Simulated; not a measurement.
A thermal frame of MoSi2 (C11b type), cell Si36Mo18, started from the crystal [in the run: it stayed crystalline; mean temperature 1747 K (target 1720 K); density 5.91 g/cm³, volume +6 % from the start crystal's; under uneven stress (diagonal components 1.3 GPa apart)], from MD with PBE at 1720 K. Computed with PBE (plane waves, PAW).

| Property | Value |
|---|---|
| plane-wave cutoff | 420 eV |
| k-points | 2x2x2 mesh shifted by half a step |
| Fermi-Dirac width | 0.148 eV |
| spin | not polarised; no spin-orbit coupling |

A check of the k-sampling: on the last frame of the same run a denser mesh moved the PBE forces by 0.032 eV/Å rms, the static pressure by 0.08 GPa and the free energy by 1 meV/atom.

```xyz
54
Lattice="9.8164 0.0000 0.0000 0.0000 9.8156 0.0000 0.0000 0.0000 7.9909" Properties=species:S:1:pos:R:3:forces:R:3 pbc="T T T"
Si    1.8598    1.2257    0.5525   0.467   0.253   0.484
Si    0.3967   -0.5238    1.8211  -1.139   0.609   1.951
Si    0.0409   -0.6525    4.6226   1.015   1.806  -0.262
Si    1.7973    1.0799    5.8988   0.082   0.907  -0.557
Mo    0.2156   -0.4441   -0.7359  -0.968   0.806   0.827
Mo    1.9379    1.1847    3.2315  -0.402   0.010   0.197
Si    1.8957    4.6587    1.0260   0.417   0.504  -5.718
Si    0.1547    2.9756    1.8242   1.711  -0.663   1.216
Si    0.3928    3.0179    4.5595  -0.034  -1.879   0.638
Si    2.0103    4.5104    6.2460  -1.392   0.340  -1.219
Mo    0.2497    2.6439   -0.7391   0.545   2.271  -0.604
Mo    1.8617    4.3804    3.1765   1.350   1.133   4.527
Si    2.0267    7.9191    0.6541  -0.673  -1.722  -0.407
Si    0.1066    6.2036    2.0159   1.957   0.332  -0.757
Si    0.5426    6.0153    4.6761  -0.333   0.569   0.173
Si    1.7435    8.0747    6.0587   1.364  -2.733  -1.699
Mo    0.3872    6.3173   -0.6760  -0.499  -3.117   1.210
Mo    2.0897    7.7623    3.4482  -2.159  -0.063  -1.669
Si    5.0287    0.9463    0.7797   1.038   1.089  -2.147
Si    3.4531   -0.4110    1.9808   0.180   0.227   1.060
Si    3.6340   -0.4661    4.6180  -0.110   0.359  -0.277
Si    5.2293    1.4793    6.0547  -0.221  -1.282  -0.614
Mo    3.4643   -0.4212   -0.8390   1.722   1.012   2.467
Mo    5.2506    1.1790    3.1456  -0.443  -0.347   1.963
Si    4.9749    4.3052    0.7121   1.364   1.736  -0.137
Si    3.7154    2.9528    2.1048  -1.599  -1.573  -0.926
Si    3.6539    2.7247    4.4572  -0.525   0.258   1.729
Si    5.0168    4.5918    6.3146   1.524  -1.138  -2.150
Mo    3.4613    2.9193   -0.7802   1.205  -2.208   1.610
Mo    5.3176    4.4604    3.3853  -0.012  -1.074  -0.255
Si    5.1017    7.9840    0.6501  -0.275  -2.266   0.302
Si    3.6535    6.2759    2.1669  -1.073  -1.635  -1.964
Si    3.8204    6.0320    4.6752  -2.772  -0.801   1.195
Si    5.1649    7.6430    6.0445  -0.825   0.367   0.745
Mo    3.4897    6.1344   -0.6139   0.577   0.534   1.246
Mo    5.1836    7.4656    3.4907   2.409   4.515  -1.264
Si    8.5397    1.4365    0.7238  -0.308  -2.737  -1.494
Si    7.0314   -0.5462    1.7554  -0.527   1.157   1.905
Si    6.5985   -0.6548    4.7474   1.156   1.444  -1.429
Si    8.3110    1.1189    5.8248   0.993  -0.641   0.644
Mo    6.7048   -0.6015   -0.7048   0.844   1.455  -0.520
Mo    8.3484    0.9996    3.1504   1.296   1.622   1.739
Si    8.2462    4.5515    0.6803   1.871  -0.170  -0.243
Si    7.0059    2.8680    1.8509  -1.918  -0.790   1.834
Si    7.1920    3.0398    4.6312  -1.916  -1.256  -0.763
Si    8.5983    4.3661    6.0895   0.389   1.214   0.115
Mo    7.0372    2.7697   -0.7854  -2.297   1.011   1.080
Mo    8.6535    4.5790    3.2772  -2.297  -1.204   0.941
Si    8.2781    7.6225    0.6060   1.589   0.706   0.118
Si    6.8918    6.0490    2.1888  -0.992   0.385  -0.744
Si    6.8067    6.0867    4.9144   0.386  -0.499  -1.465
Si    8.5087    7.4629    6.0964  -0.743   1.695  -0.970
Mo    6.7714    6.0411   -0.4917  -0.063  -0.092  -1.918
Mo    8.4734    7.7102    3.2931  -0.938  -0.432   0.260
```

```
Property                                                                                   Value
---------------------------------------------------------------------------  -------------------
free energy on this k-sampling (the code's own zero, frozen cores included)         -112110.3 eV
static pressure (no kinetic part)                                                      -0.79 GPa
rms force component                                                                   1.411 eV/Å
largest force                                                                5.76 eV/Å on atom 7
```

Static stress tensor (GPa, compression positive):
```
-1.58   1.06  -0.14
 1.06  -0.85   0.20
-0.14   0.20   0.07
```
